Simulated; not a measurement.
Start of a relaxation of (AlAs)1/(GaP)5 zinc blende (111) superlattice on GaAs:

```xyz
12
Lattice="4.0631 0.0000 0.0000 -2.0315 3.5187 0.0000 0.0000 0.0000 18.7027" Properties=species:S:1:pos:R:3 pbc="T T T"
Al     0.0000     0.0000     0.0000
As     0.0000     0.0000     2.4727
Ga     0.0000     2.3458     3.2699
P      0.0000     2.3458     5.5808
Ga     2.0315     1.1729     6.3511
P      2.0315     1.1729     8.6620
Ga     0.0000     0.0000     9.4323
P      0.0000     0.0000    11.7431
Ga     0.0000     2.3458    12.5134
P      0.0000     2.3458    14.8243
Ga     2.0315     1.1729    15.5946
P      2.0315     1.1729    17.9055
```

Method: PBE (plane waves to 420 eV, PAW). No spin–orbit coupling. Its k-point mesh 9×9×2, Fermi–Dirac width 0.01 eV.

Held fixed: cell quantities a, b, angles; free forces relaxed under 0.02 eV/Å.

Q: What does it relax into, and how much energy is released?

A: The energy falls by 0.130 eV, and the end has space group P3m1, which the start had and the run cannot lower.

```xyz
12
Lattice="4.0631 0.0000 0.0000 -2.0315 3.5187 0.0000 0.0000 0.0000 18.9366" Properties=species:S:1:pos:R:3 pbc="T T T"
Al     0.0000     0.0000    -0.0327
As     0.0000     0.0000     2.4440
Ga     0.0000     2.3458     3.2814
P      0.0000     2.3458     5.6658
Ga     2.0315     1.1729     6.4067
P      2.0315     1.1729     8.7968
Ga     0.0000     0.0000     9.5334
P      0.0000     0.0000    11.9229
Ga     0.0000     2.3458    12.6605
P      0.0000     2.3458    15.0496
Ga     2.0315     1.1729    15.7889
P      2.0315     1.1729    18.1872
```
